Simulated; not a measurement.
(MgO)12/(ZnO)4 rock salt (110) superlattice on ZnO (ZnO held in this type, which need not be the stable form), space group Pmmn.

```
CELL_PARAMETERS angstrom
      3.06177     0.00000     0.00000
      0.00000     4.33000     0.00000
      0.00000     0.00000    24.02737
ATOMIC_POSITIONS crystal
  Mg 0.00000 0.00000 0.99858
  O  0.00000 0.50000 0.00021
  Mg 0.50000 0.50000 0.06136
  O  0.50000 0.00000 0.06106
  Mg 0.00000 0.00000 0.12327
  O  0.00000 0.50000 0.12345
  Mg 0.50000 0.50000 0.18559
  O  0.50000 0.00000 0.18551
  Mg 0.00000 0.00000 0.24770
  O  0.00000 0.50000 0.24775
  Mg 0.50000 0.50000 0.30992
  O  0.50000 0.00000 0.30988
  Mg 0.00000 0.00000 0.37206
  O  0.00000 0.50000 0.37209
  Mg 0.50000 0.50000 0.43428
  O  0.50000 0.00000 0.43423
  Mg 0.00000 0.00000 0.49638
  O  0.00000 0.50000 0.49646
  Mg 0.50000 0.50000 0.55870
  O  0.50000 0.00000 0.55852
  Mg 0.00000 0.00000 0.62061
  O  0.00000 0.50000 0.62091
  Mg 0.50000 0.50000 0.68339
  O  0.50000 0.00000 0.68176
  Zn 0.00000 0.00000 0.74570
  O  0.00000 0.50000 0.74480
  Zn 0.50000 0.50000 0.80891
  O  0.50000 0.00000 0.80929
  Zn 0.00000 0.00000 0.87306
  O  0.00000 0.50000 0.87268
  Zn 0.50000 0.50000 0.93627
  O  0.50000 0.00000 0.93717
```

Calculation: PBE (plane waves to 420 eV, PAW). No spin–orbit coupling; PBE gaps are too small against experiment. Its k-point mesh 8×6×1, Fermi–Dirac width 0.01 eV.

**Question.** List the levels next to the gap at Γ of this cell's own (folded) zone, from the top of the valence band (the table ends after a fixed count of bands, which can cut a degenerate set).

**Answer.** 
| band | E − E_v (eV) |
|---|---|
| v4 | -0.551 |
| v3 | -0.533 |
| v2 | -0.269 |
| v1 | -0.078 |
| c1 | 2.140 |
| c2 | 3.729 |
| c3 | 3.971 |
| c4 | 4.993 |
